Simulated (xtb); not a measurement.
xtb 6.7.1, GFN2-xTB: Cu(hfac)(CO) ([O+]#[C-]->[Cu]1[O]C(=CC(=[O]->1)C(F)(F)F)C(F)(F)F), 17 atoms. The geometry is a generated start, not checked to be a minimum at this level.

```
Quantity                                                                                                        Value
------------------------  -------------------------------------------------------------------------------------------
method                                                                                                       GFN2-xTB
--acc                                                                                                     1 (default)
--etemp (K)                                                                                             300 (default)
detailed input (--input)  none: ANC optimiser, Lindh (1995) Hessian, microcycle=20, maxdispl=1.0, hlow=0.01 (default)
basis functions                                                                                                    71
valence electrons                                                                                                  96
```

```xyz
17

Cu    -0.6015     1.6215     1.5428
F      3.4032    -0.4616     0.7772
C      2.6812    -0.2349    -0.3226
F      2.8014    -1.3145    -1.1017
F      3.2561     0.7822    -0.9763
C      1.2156     0.0963     0.0332
C      0.2144    -0.6225    -0.6203
C     -1.1340    -0.3792    -0.3553
C     -2.1241    -1.2604    -1.1462
F     -3.3917    -0.9576    -0.8923
F     -1.9355    -1.1372    -2.4681
F     -1.9512    -2.5579    -0.8525
O     -1.6434     0.4458     0.4362
O      1.0865     1.0031     0.8903
H      0.4789    -1.3793    -1.3405
O     -1.3133     3.5443     3.6084
C     -1.0427     2.8121     2.7876
```

Charge 0 and multiplicity 1 are set for this test and not shown to be the ground state.

The structure is relaxed from this start with --opt LEVEL for the levels crude, sloppy, loose, lax, normal, tight, vtight, extreme, once each. Up to the end of the extreme run atoms move by at most 0.90 Å along an axis.

Which level is enough to come within 5 meV of the tightest end point?

tight: 58 cycles against 66, ending 0.037 meV above.

```tsv
level	cycles	energy above the extreme run (meV)	gradient norm (eV/Å)
crude	1	15	0.20
sloppy	1	15	0.20
loose	1	15	0.20
lax	2	15	0.085
normal	12	13	0.043
tight	58	0.037	0.016
vtight	63	under 0.01	0.0098
extreme	66	—	0.0012
```
